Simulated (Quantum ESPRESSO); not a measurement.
# Worked example: self-consistent single point of MoC (P6_3/mmc, 8 atoms in the cell) in Quantum ESPRESSO

Computed with PBEsol, GBRV 1.5 ultrasoft (PBESOL) pseudopotentials (plane waves; Quantum ESPRESSO).

Input:

```fortran
&control
   calculation = 'scf',
   outdir = './out',
   pseudo_dir = './',
   tprnfor = .true.,
   tstress = .true.,
/
&system
   ibrav = 4,
   celldm(1) = 5.5993341919,
   celldm(3) = 3.651984723581,
   nat = 8,
   ntyp = 2,
   ecutwfc = 40,
   ecutrho = 320,
   occupations = 'smearing',
   smearing = 'fermi-dirac',
   degauss = 0.0099958,
/
&electrons
   conv_thr = 1.0d-10,
/
ATOMIC_SPECIES
Mo    95.9500  mo_pbesol_v1.uspp.F.UPF
C     12.0110  c_pbesol_v1.2.uspp.F.UPF
ATOMIC_POSITIONS crystal
Mo    0.6666666667    0.3333333333    0.8788000000
Mo    0.3333333333    0.6666666667    0.1212000000
Mo    0.3333333333    0.6666666667    0.3788000000
Mo    0.6666666667    0.3333333333    0.6212000000
C     0.0000000000    0.0000000000    0.0000000000
C     0.0000000000    0.0000000000    0.5000000000
C     0.6666666667    0.3333333333    0.2500000000
C     0.3333333333    0.6666666667    0.7500000000
K_POINTS automatic
11 11 3  0 0 0
```

Output, abridged:

```
     G-vector sticks info
     --------------------
     sticks:   dense  smooth     PW     G-vecs:    dense   smooth      PW
     Sum         685     349    109                53685    18983    3321

     bravais-lattice index     =            4
     lattice parameter (alat)  =       5.5993  a.u.
     unit-cell volume          =     555.2247 (a.u.)^3
     number of atoms/cell      =            8
     number of atomic types    =            2
     number of electrons       =        72.00
     number of Kohn-Sham states=           43
     kinetic-energy cutoff     =      40.0000  Ry
     charge density cutoff     =     320.0000  Ry
     scf convergence threshold =      1.0E-10
     mixing beta               =       0.7000
     number of iterations used =            8  plain     mixing
     Exchange-correlation= SLA  PW   PSX  PSC
                           (   1   4  10   8   0   0   0)

     crystal axes: (cart. coord. in units of alat)
               a(1) = (   1.000000   0.000000   0.000000 )
               a(2) = (  -0.500000   0.866025   0.000000 )
               a(3) = (   0.000000   0.000000   3.651985 )

     reciprocal axes: (cart. coord. in units 2 pi/alat)
               b(1) = (  1.000000  0.577350 -0.000000 )
               b(2) = (  0.000000  1.154701  0.000000 )
               b(3) = (  0.000000 -0.000000  0.273824 )

     ./mo_pbesol_v1.uspp.F.UPF
     Pseudo is Ultrasoft + core correction, Zval = 14.0
     Using radial grid of  889 points,  6 beta functions with:
     Q(r) pseudized with  6 coefficients,  rinner =    1.000   1.000   1.000
                                                       1.000   1.000

     ./c_pbesol_v1.2.uspp.F.UPF
     Pseudo is Ultrasoft + core correction, Zval =  4.0
     Using radial grid of  721 points,  4 beta functions with:
     Q(r) pseudized with  8 coefficients,  rinner =    1.100   1.100   1.100

     atomic species   valence    mass     pseudopotential
     Mo               14.00    95.95000     Mo( 1.00)
     C                 4.00    12.01100     C ( 1.00)

     24 Sym. Ops., with inversion, found (12 have fractional translation)

   Cartesian axes

     site n.     atom                  positions (alat units)
         1        Mo     tau(   1) = (   0.5000000   0.2886751   3.2093642  )
         2        Mo     tau(   2) = (  -0.0000000   0.5773503   0.4426205  )
         3        Mo     tau(   3) = (  -0.0000000   0.5773503   1.3833718  )
         4        Mo     tau(   4) = (   0.5000000   0.2886751   2.2686129  )
         5        C      tau(   5) = (   0.0000000   0.0000000   0.0000000  )
         6        C      tau(   6) = (   0.0000000   0.0000000   1.8259924  )
         7        C      tau(   7) = (   0.5000000   0.2886751   0.9129962  )
         8        C      tau(   8) = (  -0.0000000   0.5773503   2.7389885  )

     number of k points=    32  Fermi-Dirac smearing, width (Ry)=  0.0100
                       cart. coord. in units 2pi/alat
        k(    1) = (   0.0000000   0.0000000   0.0000000), wk =   0.0055096
        k(    2) = (   0.0000000   0.0000000   0.0912746), wk =   0.0110193
        k(    3) = (   0.0000000   0.1049728   0.0000000), wk =   0.0330579
   [... 29 lines left out ...]

     Dense  grid:    53685 G-vectors     FFT dimensions: (  32,  32, 120)

     Smooth grid:    18983 G-vectors     FFT dimensions: (  24,  24,  90)

     Initial potential from superposition of free atoms

     starting charge      71.9960, renormalised to      72.0000

     Self-consistent Calculation

     iteration #  1     ecut=    40.00 Ry     beta= 0.70
     Davidson diagonalization with overlap
     ethr =  1.00E-02,  avg # of iterations =  2.0

     total energy              =    -602.27802821 Ry
     estimated scf accuracy    <       1.76647188 Ry

     iteration #  2     ecut=    40.00 Ry     beta= 0.70
     Davidson diagonalization with overlap
     ethr =  2.45E-03,  avg # of iterations =  5.2

     total energy              =    -602.38089063 Ry
     estimated scf accuracy    <       5.38174704 Ry

     iteration #  3     ecut=    40.00 Ry     beta= 0.70
     Davidson diagonalization with overlap
     ethr =  2.45E-03,  avg # of iterations =  4.1

     total energy              =    -603.24928383 Ry
     estimated scf accuracy    <       0.05064482 Ry

   [... 9 blocks of this kind left out ...]

     iteration # 13     ecut=    40.00 Ry     beta= 0.70
     Davidson diagonalization with overlap
     ethr =  7.03E-12,  avg # of iterations =  2.5

     total energy              =    -603.26874172 Ry
     estimated scf accuracy    <          1.6E-09 Ry

     iteration # 14     ecut=    40.00 Ry     beta= 0.70
     Davidson diagonalization with overlap
     ethr =  2.21E-12,  avg # of iterations =  3.5

     End of self-consistent calculation

          k = 0.0000 0.0000 0.0000 (  2405 PWs)   bands (ev):

   -41.3921 -41.3548 -41.3444 -41.3067 -15.9591 -15.6285 -15.5186 -15.1739
   -15.1739 -15.1677 -15.1491 -15.1491 -15.1304 -15.1304 -15.1054 -15.1054
     6.2416   7.3450   7.8318   9.7417  12.2092  14.0762  15.1934  15.1934
    15.2758  16.0386  16.0386  16.4534  16.7435  16.7435  18.6043  18.6043
    18.9095  18.9095  19.4609  20.0315  20.0315  20.5390  20.5390  20.5473
    20.5473  20.5744  20.9969

          k = 0.0000 0.0000 0.0913 (  2375 PWs)   bands (ev):

   -41.3865 -41.3714 -41.3277 -41.3124 -15.9095 -15.7743 -15.3677 -15.2223
   -15.1696 -15.1696 -15.1586 -15.1586 -15.1207 -15.1207 -15.1096 -15.1096
     6.4007   6.8482   8.4750   9.3038  12.6670  13.5245  15.3184  15.3184
    15.6752  15.6752  15.7042  16.2384  17.3068  17.3068  18.1582  18.1582
    19.0450  19.0450  19.4847  19.4847  19.6145  20.0493  20.4759  20.4759
    20.8586  20.8586  21.7169

   [... 30 blocks of this kind left out ...]

     the Fermi energy is    20.2419 ev

!    total energy              =    -603.26874172 Ry
     estimated scf accuracy    <          2.9E-11 Ry
     smearing contrib. (-TS)   =      -0.01903409 Ry
     internal energy E=F+TS    =    -603.24970763 Ry

     The total energy is F=E-TS. E is the sum of the following terms:
     one-electron contribution =     -57.59618690 Ry
     hartree contribution      =      76.27166288 Ry
     xc contribution           =     -91.42769817 Ry
     ewald contribution        =    -530.49748543 Ry

     convergence has been achieved in  14 iterations

     Forces acting on atoms (cartesian axes, Ry/au):

     atom    1 type  1   force =     0.00000000    0.00000000    0.00508558
     atom    2 type  1   force =    -0.00000000   -0.00000000   -0.00508558
     atom    3 type  1   force =    -0.00000000   -0.00000000    0.00508558
     atom    4 type  1   force =     0.00000000    0.00000000   -0.00508558
     atom    5 type  2   force =    -0.00000000   -0.00000000   -0.00000000
     atom    6 type  2   force =    -0.00000000    0.00000000    0.00000000
     atom    7 type  2   force =    -0.00000000   -0.00000000    0.00000000
     atom    8 type  2   force =     0.00000000    0.00000000   -0.00000000

     Total force =     0.010171     Total SCF correction =     0.000039

          total   stress  (Ry/bohr**3)                   (kbar)     P=      -23.35
  -0.00007331   0.00000000  -0.00000000          -10.78        0.00       -0.00
   0.00000000  -0.00007331  -0.00000000            0.00      -10.78       -0.00
  -0.00000000  -0.00000000  -0.00032954           -0.00       -0.00      -48.48

   JOB DONE.
```

The run converged in 14 iterations.

The starting cell comes from a database of computed structures (which also holds hypothetical and non-ambient phases and stackings), without a prior relaxation at this level. Its lattice was rescaled by a random factor within 2.5 % of one. Spin polarisation is off.

Cost on one core of a shared machine: roughly 60 s.
